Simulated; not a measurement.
For TaBSi (model structure, started from the MoAlB type, Cmcm, No. 63, 6 atoms in the cell), PBE (plane waves, PAW) gives:

| Property | Result |
|---|---|
| bulk modulus B0 | 231 GPa |
| cohesive energy | 6.85 eV/atom |

### Question
What does r²SCAN (PAW) give for the same quantities?

### Answer

- bulk modulus: 245 GPa (goes up by 6.1 %)
- cohesive energy: 6.82 eV/atom (decreases by 0.03 eV/atom)

Changes are worked out from the printed values.

Unless a cell is named, each level is at its own relaxed cell (PBE 11.77, r²SCAN 11.59 Å³/atom).

Levels without +SOC leave out spin–orbit coupling, which shifts energies and cells of such heavy elements.

Caveats: the bulk modulus is −V dP/dV from two relaxed cells at ±2 % in volume (PBE, r²SCAN). The program's density-functional and Hartree–Fock values are scalar-relativistic unless marked +SOC, with PAW data made under PBE.

A model structure was made by putting elements into a prototype or built by hand; it is no filed structure, need not be a known phase, and can be a saddle point held by its symmetry.

The program is a quantum-chemistry and plane-wave code.
